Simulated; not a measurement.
Worked example: self-consistent single point of a (001) slab of CaBr2 (cut from a parent of space group no. 58; 12 atoms in the cell).

Method: PBEsol, default PAW files made with PBE (plane waves).

The change in words: vacuum of 8 angstrom (first run: 14 Å); efield.axis: default → 3; efield.dipole_correction: default → true. Reference geometry:
```xyz
12
Lattice="6.6882 0.0000 0.0000 0.0000 6.9401 0.0000 0.0000 0.0000 20.5814" Properties=species:S:1:pos:R:3 pbc="T T T"
Ca     0.0000     0.0000     9.1938
Ca     3.3441     3.4700     7.0000
Br     1.8423     2.2727     9.1938
Br     4.8460     4.6674     9.1938
Br     5.1864     1.1974     7.0000
Br     1.5018     5.7427     7.0000
Ca     0.0000     0.0000    13.5814
Ca     3.3441     3.4700    11.3876
Br     1.8423     2.2727    13.5814
Br     4.8460     4.6674    13.5814
Br     5.1864     1.1974    11.3876
Br     1.5018     5.7427    11.3876
```

Reference input (self-consistent single point, DFT, PBEsol, plane waves, default PAW files made with PBE): basis.ecutwfc = 420 eV; kpoints.mp_grid.grid = 2 2 1; hamiltonian.xc = pbesol; hamiltonian.pseudopotentials = {kind: paw} (the program's default PAW files); scf.occupations.method = fermi_dirac; scf.occupations.width = 0.05 eV. This run's input differs from it in these lines:

Input:
```diff
@@ -5,16 +5,16 @@
     - [0.000000, 6.940058, 0.000000]
-    - [0.000000, 0.000000, 20.581390]
+    - [0.000000, 0.000000, 14.581393]
   atoms:
-    - { symbol: Ca, position: [0.000000, 0.000000, 0.446705] }
-    - { symbol: Ca, position: [0.500000, 0.500000, 0.340113] }
-    - { symbol: Br, position: [0.275450, 0.327470, 0.446705] }
-    - { symbol: Br, position: [0.724550, 0.672530, 0.446705] }
-    - { symbol: Br, position: [0.775450, 0.172530, 0.340113] }
-    - { symbol: Br, position: [0.224550, 0.827470, 0.340113] }
-    - { symbol: Ca, position: [0.000000, 0.000000, 0.659887] }
-    - { symbol: Ca, position: [0.500000, 0.500000, 0.553295] }
-    - { symbol: Br, position: [0.275450, 0.327470, 0.659887] }
-    - { symbol: Br, position: [0.724550, 0.672530, 0.659887] }
-    - { symbol: Br, position: [0.775450, 0.172530, 0.553295] }
-    - { symbol: Br, position: [0.224550, 0.827470, 0.553295] }
+    - { symbol: Ca, position: [0.000000, 0.000000, 0.424775] }
+    - { symbol: Ca, position: [0.500000, 0.500000, 0.274322] }
+    - { symbol: Br, position: [0.275450, 0.327470, 0.424775] }
+    - { symbol: Br, position: [0.724550, 0.672530, 0.424775] }
+    - { symbol: Br, position: [0.775450, 0.172530, 0.274322] }
+    - { symbol: Br, position: [0.224550, 0.827470, 0.274322] }
+    - { symbol: Ca, position: [0.000000, 0.000000, 0.725678] }
+    - { symbol: Ca, position: [0.500000, 0.500000, 0.575225] }
+    - { symbol: Br, position: [0.275450, 0.327470, 0.725678] }
+    - { symbol: Br, position: [0.724550, 0.672530, 0.725678] }
+    - { symbol: Br, position: [0.775450, 0.172530, 0.575225] }
+    - { symbol: Br, position: [0.224550, 0.827470, 0.575225] }
 basis:
@@ -26,2 +26,5 @@
   pseudopotentials: { kind: paw }
+efield:
+  axis: 3
+  dipole_correction: true
 scf:
@@ -31,3 +34,2 @@
   eigenvalues: true
-  stress: true
```

Output (repeated stretches shortened):

```
SCF iter   1: F=—  HF=-29088.408718 eV  |F-HF|=—  |Δ(HF+E_count)|=         —  Δρ=1.62e-3  dr2=4.75e-2  ethr=1.77e-3  p=-0.000 e·Å  D=-3.11e-15 V/Å  ΔV_dip=0.00 eV  dr2_dipole=1.60e-10  V_vac-E_F(+/−)=3.59/3.59 eV  ⟨swp⟩=17.8  Hψ=1581  notcnv=0  defer=2
all-band conjugate gradients solve this SCF's bands
efield: sawtooth ramp at fractional position 0.9500 (placed from the atoms, in the widest stretch of the axis that holds none …
   [... lines left out ...]
WARN: efield: at this solve's end the planar-averaged density reaches 1.18e-3 e/Å³ inside the ramp window [0.8814, 0.1186] (bound 1e-5 e/Å³) …
SCF 1 converged in 7 iterations: F = -29088.406024 eV  dr2 = 1.21e-8
Free energy (F): -29088.406024 eV
Internal energy: -29088.406024 eV  (E = F + TS)
E sigma→0 (E₀):  -29088.406024 eV
Fermi energy:    0.743537 eV
Dipole field:    D = -0.000002 V/Å  (p = -0.000006 e·Å, saw-weighted, corrected)
Work function:   Φ+ = withheld (plateau slope 9.5e-2 eV/Å)   Φ− = withheld (plateau slope 9.5e-2 eV/Å)
Levels:          The Fermi level and band energies are counted from a zero that moves with the ramp; work functions are not
Vacuum region:   at the solve's end the planar-averaged density reaches 1.18e-3 e/Å³ inside the ramp window [0.8814, 0.1186] (bound 1e-5 e/Å³)
--- Forces (eV/Å), atoms counted from 1 ---
  atom   1  Ca     0.00000000     0.00000000    -0.27811223
  atom   2  Ca     0.00000000     0.00000000     1.15269158
   [... lines left out ...]
  atom   6  Br     0.31416141    -0.45761065    -0.08317190
  atom   7  Ca     0.00000000     0.00000000    -1.15269485
  atom   8  Ca     0.00000000     0.00000000     0.27810790
  atom   9  Br    -0.31416358    -0.45761328     0.08317449
  atom  10  Br     0.31416358     0.45761328     0.08317449
  atom  11  Br     0.14734383    -0.13149522     0.20295958
  atom  12  Br    -0.14734383     0.13149522     0.20295958
```

The run converged in 7 iterations. Against the reference run the free energy is nearly the same (within 1 meV/atom), the largest force goes from 1.165 to 1.153 eV/Å and the gap on the mesh goes from 3.749 to 3.670 eV.

The starting cell comes from a database of computed structures (which also holds hypothetical and non-ambient phases and stackings), without a prior relaxation at this level. The slab is cut from that crystal, and its faces are unrelaxed. Its lattice was rescaled by up to half a per cent. Spin polarisation is off, though cut faces can carry moments; a gap of a slab can lie between surface states. Forces in this geometry exceed 1 eV/Å.
